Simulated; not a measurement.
Take La2O3 (space group P-3m1, No. 164; a = 3.9061 Å, c = 6.0400 Å) as the base.

One thing is altered: cell and atoms relaxed at a pressure of 100 GPa.

Levels (PAW): PBEsol (420 eV, scalar-relativistic without spin-orbit coupling); r2SCAN (500 eV, no spin-orbit coupling).

The geometry is relaxed with PBEsol.

| Property | Result |
|---|---|
| PBEsol gap character | indirect, K–Γ (47 % along) → Γ |
| PBEsol lowest conduction level above the VBM at special points | Γ 3.46 eV; K 3.53 eV; M 3.99 eV; A 4.18 eV |
| PBEsol pressure | 100.00 GPa |

With r2SCAN at the same geometry, the gap character changes from indirect, K–Γ (47 % along) → Γ to indirect, k = (0, 0.300, -0.167) in the run's primitive reciprocal basis → K; the lowest conduction level above the VBM at special points changes from Γ 3.46 eV; K 3.53 eV; M 3.99 eV; A 4.18 eV to Γ 4.07 eV; K 4.00 eV; M 4.52 eV; A 4.77 eV; the pressure goes up by 12.566 GPa (100.00 GPa → 112.56 GPa).

Single points use the geometry relaxed with PBEsol. Their cutoffs differ, which shifts pressures a little. Load acts through the strain it causes; cell and atoms are relaxed under it. No phonon test of stability was made. No other phases were tried under pressure.
